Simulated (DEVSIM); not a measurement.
Device: Au/ZrO2/SiO2/n-Si capacitor, at 250 K.

```tsv
layer (left to right)	material	thickness (nm)	Nd (cm⁻³)
1	ZrO2	11.0	-
2	SiO2	0.790	-
3	Si	940	3.7e17
```

Metal gate on the left, work function 5.1 eV. Fixed charge at the semiconductor interface 3.3e10 cm⁻² (in units of +e); interface traps 1.4e12 cm⁻² eV⁻¹, uniform in energy, neutral level at 0.5 of the gap above the valence band.

This is a model device: material constants are rounded textbook-type values typed into the input, and sizes, dopings and lifetimes were drawn at random. Values at 300 K; Nc and Nv go as T^1.5, mobilities as T to minus their exponent, the gap by Varshni's rule with the affinity fixed.

```
parameter         ZrO2  SiO2        Si
----------------  ----  ----  --------
gap (eV)           5.7     9     1.124
affinity (eV)      2.6   0.9      4.05
permittivity        25   3.9      11.7
Nc (cm⁻³)            -     -   2.86e19
Nv (cm⁻³)            -     -    3.1e19
Varshni α (eV/K)     -     -  0.000473
Varshni β (K)        -     -       636
```

Model (solved in DEVSIM): 1D Poisson equation in equilibrium, Boltzmann statistics, complete ionisation; no quantum confinement or tunnelling. Metal contacts follow the ideal Schottky-Mott rule: no Fermi-level pinning, no interface dipoles.

Base results: minimum of the low-frequency capacitance (μF/cm²) 0.320; flat-band voltage (V) 1.04; threshold voltage (band bending 2φF) (V) -0.33.

Q: What follows from this one change: temperature 250 → 400 K?

A: minimum of the low-frequency capacitance 0.320 → 0.342 μF/cm²; flat-band voltage 1.04 → 0.94 V; threshold voltage (band bending 2φF) -0.33 → -0.17 V.

Q: What follows from this one change: fixed charge 3.3e+10 → 2.133e+12 cm^-2?

A: minimum of the low-frequency capacitance little changed (0.322 μF/cm²); flat-band voltage 1.04 → 0.79 V; threshold voltage (band bending 2φF) -0.33 → -0.57 V.

Q: What follows from this one change: gate work function 5.1 → 5.25 eV?

A: minimum of the low-frequency capacitance little changed (0.322 μF/cm²); flat-band voltage 1.04 → 1.19 V; threshold voltage (band bending 2φF) -0.33 → -0.18 V.
